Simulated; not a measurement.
A structure of (Ga,Al)2O3 alloy cell Al3Ga5O12 (beta-gallia start) off equilibrium:

```xyz
40
Lattice="0.0003 -6.0527 0.0000 11.8974 -0.0006 -2.9272 -0.0013 0.0000 5.8005" Properties=species:S:1:pos:R:3 pbc="T T T"
Ga     1.0676    -0.0281     4.3536
Ga     1.0673    -2.9998     4.3567
Ga     7.0571    -1.5266     2.8760
Al     7.0536    -4.5243     2.8843
Al    10.8307    -0.0258    -1.4751
Al    10.8155    -3.0040    -1.4673
Ga     4.8858    -1.5282    -0.0028
Ga     4.8931    -4.5234    -0.0148
Ga     7.8709     0.0072    -0.1548
Al     7.8815    -3.0292    -0.0796
Al     1.8411    -1.5132     1.4043
Ga     1.8154    -4.5401     1.3468
Ga     4.0848     0.0025     2.9595
Ga     4.0690    -3.0284     2.9553
Al    10.0024    -1.5176     1.4950
Ga    10.0189    -4.5361     1.5739
O      1.9076    -0.0608     0.1908
O      1.9154    -2.9661     0.1895
O      7.9024    -1.5711    -1.2867
O      7.8822    -4.4776    -1.3321
O      9.9809    -0.0613     2.7442
O     10.0063    -2.9659     2.7374
O      4.0041    -1.5138     4.1782
O      3.9545    -4.5387     4.1942
O      2.0121    -0.0547     2.7320
O      2.0098    -2.9718     2.7315
O      8.0799    -1.5704     1.2952
O      8.0133    -4.4818     1.3322
O      9.8713    -0.0493     0.0807
O      9.8294    -2.9878     0.0647
O      3.8461    -1.5141     1.5616
O      3.8751    -4.5396     1.5708
O      5.9345    -0.0002     0.0407
O      5.9853    -3.0238     0.0373
O     11.8234    -1.5172    -1.4383
O     11.7438    -4.5393    -1.4534
O      6.0606     0.0499     2.8530
O      6.0239    -3.0769     2.8362
O     -0.0359    -1.5145     4.2913
O      0.0458    -4.5401     4.3042
```

Level of theory: PBE (plane waves to 420 eV, PAW). Scalar-relativistic, without spin–orbit coupling. Its k-point mesh 4×2×4, Fermi–Dirac width 0.01 eV.

Task: What forces act on the atoms (eV/Å, in the order given), and what is the pressure?

Result: 
```tsv
atom	Fx	Fy	Fz
Ga1	-0.232	0.036	-0.018
Ga2	-0.245	-0.036	-0.011
Ga3	-0.009	-0.020	-0.029
Al4	-0.002	0.018	0.016
Al5	-0.019	-0.026	-0.037
Al6	-0.033	0.013	-0.022
Ga7	0.197	0.074	0.015
Ga8	0.229	-0.057	0.047
Ga9	0.117	0.021	0.111
Al10	0.090	-0.029	-0.049
Al11	-0.097	0.003	-0.095
Ga12	0.040	-0.004	0.041
Ga13	-0.050	-0.018	-0.060
Ga14	-0.035	0.018	-0.036
Al15	-0.002	-0.047	0.034
Ga16	-0.093	0.015	-0.109
O17	0.081	-0.012	0.027
O18	0.092	0.007	0.032
O19	0.028	-0.011	0.017
O20	0.027	-0.001	-0.006
O21	-0.026	-0.021	0.028
O22	0.018	0.026	0.039
O23	-0.062	-0.010	-0.014
O24	-0.118	0.012	-0.008
O25	0.193	0.035	0.017
O26	0.162	-0.040	0.035
O27	-0.069	0.076	-0.006
O28	0.028	-0.058	-0.003
O29	-0.064	0.047	0.002
O30	0.022	-0.022	0.002
O31	-0.046	0.006	-0.002
O32	-0.139	-0.001	-0.008
O33	-0.133	-0.012	0.057
O34	-0.135	-0.005	0.051
O35	-0.009	0.000	0.082
O36	-0.100	0.002	0.064
O37	0.067	0.031	-0.048
O38	0.022	-0.018	-0.045
O39	0.126	0.016	-0.057
O40	0.179	-0.010	-0.054
```

Pressure: 0.35 GPa.
